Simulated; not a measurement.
```yaml
crystal:
  lattice:
    - [3.20903, 0.00000, 0.00000]
    - [-1.60452, 2.77910, 0.00000]
    - [0.00000, 0.00000, 26.35700]
  atoms:
    - { symbol: B, position: [0.00000, 0.00000, 0.99970] }
    - { symbol: P, position: [0.00000, 0.00000, 0.07523] }
    - { symbol: B, position: [0.66667, 0.33333, 0.10034] }
    - { symbol: P, position: [0.66667, 0.33333, 0.17495] }
    - { symbol: B, position: [0.33333, 0.66667, 0.19988] }
    - { symbol: P, position: [0.33333, 0.66667, 0.27454] }
    - { symbol: B, position: [0.00000, 0.00000, 0.29953] }
    - { symbol: P, position: [0.00000, 0.00000, 0.37505] }
    - { symbol: B, position: [0.33333, 0.66667, 0.40017] }
    - { symbol: P, position: [0.33333, 0.66667, 0.47473] }
    - { symbol: B, position: [0.66667, 0.33333, 0.49971] }
    - { symbol: P, position: [0.66667, 0.33333, 0.57522] }
    - { symbol: B, position: [0.33333, 0.66667, 0.60034] }
    - { symbol: P, position: [0.33333, 0.66667, 0.67491] }
    - { symbol: B, position: [0.00000, 0.00000, 0.69988] }
    - { symbol: P, position: [0.00000, 0.00000, 0.77540] }
    - { symbol: B, position: [0.33333, 0.66667, 0.80052] }
    - { symbol: P, position: [0.33333, 0.66667, 0.87513] }
    - { symbol: B, position: [0.66667, 0.33333, 0.90006] }
    - { symbol: P, position: [0.66667, 0.33333, 0.97472] }
```

Level of theory: PBE (plane waves to 420 eV, PAW). Scalar-relativistic, without spin–orbit coupling; PBE gaps are too small against experiment. Its k-point mesh 9×9×2, Fermi–Dirac width 0.01 eV.

Task: Which polytype is this, and how does it compare with the cubic form?

Result: BP 10H (hcchchchcc), stacking ACBABCBABC, hexagonality 40 %, space group P3m1 (a stacking that need not occur in nature); +1.3 meV/atom against 3C, layer spacing over a = 0.8213 (ideal 0.8165).
